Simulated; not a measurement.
## Worked energetics: Si(100)-2x1:H with two OH

Periodic model of Si(100)-2x1:H with two OH, 5 layers (cell 7.7 x 15.3 Å; k mesh 2x1x1). Level of theory: PBE-D3(BJ) (plane waves to 420 eV, PAW). The slab states were run without spin polarisation. No Hubbard U. Energies are electronic; tops by NEB or saddle search, between relaxed ends that need not be the lowest states, in a single cell size. A denser k mesh barely changes the barrier and the reaction energy. The saddle order is not shown.

Consider this step: DMZ, bound to one O-H group, takes the H of a neighbouring group, which it binds too.

Total energies of the cell in eV (only differences have meaning):

```tsv
state	energy (eV)
start	-30872.357
top of the barrier	-30871.739
end	-30873.211
```

Question: Work out the barrier, the reaction energy, the back barrier, the rate at 523 K and the temperature at which it reaches one per second, for an assumed prefactor of 1e13 per second.

Answer: Barrier = -30871.739 - (-30872.357) = 0.62 eV. Reaction energy = -30873.211 - (-30872.357) = -0.85 eV. Back barrier = -30871.739 - (-30873.211) = 1.47 eV.
With an assumed prefactor of 1e13 per second, the rate at 523 K (kT = 0.0451 eV) is 1e13 x exp(-0.62 / 0.0451) = about 10^7.0 per second, and it reaches one per second at T = 0.62 / (8.617e-5 x ln 1e13) = about 240 K. This rate is for a molecule that stays adsorbed, which desorption can pre-empt. A hydrogen atom moves in this step, so zero-point energy and tunnelling, left out here, usually make it faster, above all at low temperature.

Here DMZ is dimethylzinc.
